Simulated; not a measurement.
Seebeck coefficient (μV/K, mean over directions) of p-type KNbO$_{3}$ (Amm2) against carrier density, PBEsol with spin-orbit coupling, rigid bands. Computed gap 1.95 eV; densities at which minority carriers matter at this gap, or further valleys turn the trend, are left out. Conductivity mass 1.89 mₑ (harmonic mean over directions), N_v = 2.4e20 cm⁻³ at 300 K.

```
hole density  300 K  500 K
------------  -----  -----
1e16 cm⁻³      1117      …
1e17 cm⁻³       918    978
1e18 cm⁻³       720    780
3e18 cm⁻³       625      …
1e19 cm⁻³       522    581
3e19 cm⁻³       427    487
1e20 cm⁻³       325    383
3e20 cm⁻³       234    290
1e21 cm⁻³         …    192
```

### Question
Fill in the missing entries.

### Answer

- 1e16 cm⁻³, 500 K: 1176
- 3e18 cm⁻³, 500 K: 685
- 1e21 cm⁻³, 300 K: 140

Rigid bands with a gap fixed in temperature, one relaxation time for all states, no polarons or phonon drag, and whether or not such doping can be reached.

Formula and space group known from diffraction (Crystallography Open Database), not checked to be the room-temperature form: KNbO3 (Amm2).
